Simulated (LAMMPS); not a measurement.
LAMMPS input (classical MD, pair style eam/alloy, file NiAlH_jea.eam.alloy):

```
units metal
atom_style atomic
atom_modify map array
boundary p p p
read_data cell.data
pair_style eam/alloy
pair_coeff * * NiAlH_jea.eam.alloy Ni Al H
mass 1 58.6934
mass 2 26.9815
mass 3 1.0080
neighbor 1.5 bin
neigh_modify every 1 delay 0 check yes one 6000 page 200000
timestep 0.002
compute xu all property/atom xu yu zu
thermo_style custom step temp pe etotal enthalpy press vol lx ly lz
thermo_modify norm no flush no
thermo 1000
region t block INF INF INF INF 68.193 INF units box
region b block INF INF INF INF INF 21.000 units box
group t region t
group b region b
group skin union t b
group in subtract all skin
fix flat skin setforce NULL NULL 0
min_style cg
minimize 0 0.001 2000 10000
compute cna all cna/atom 3.018
compute cs all reduce sum c_cna
thermo_style custom step temp pe etotal enthalpy press vol lx ly lz c_cs
velocity all create 600 11531645 dist gaussian mom yes
velocity skin set NULL NULL 0
fix md0 all nvt temp 300 300 0.1
run 4000
unfix md0
fix ft t addforce 0.00055805533 0 0
fix fb b addforce -0.0005680206 0 0
compute tyz all temp/partial 0 1 0
# NVE with a weak thermostat on the velocity along the line
fix th all temp/berendsen 300 300 2.0
fix_modify th temp tyz
fix md0 all nve
run 50000
unfix md0
unfix ft
unfix fb
unfix th
min_style cg
minimize 0 0.1 60 300
```

The data file holds a periodic row of edge dislocations in Ni (fcc), 141 Å apart on the (111) plane, under a shear stress of 50 MPa at 300 K (20340 atoms).

### Question
Predict the dislocation speed, the drag coefficient τ b / v.

### Answer
dislocation speed: 817 ± 5 m/s; drag coefficient τ b / v: 1.5e-5 Pa s.

Caution: drag can grow with speed in fast glide, and one stress alone doesn't show whether τ b / v is still the low-speed coefficient.
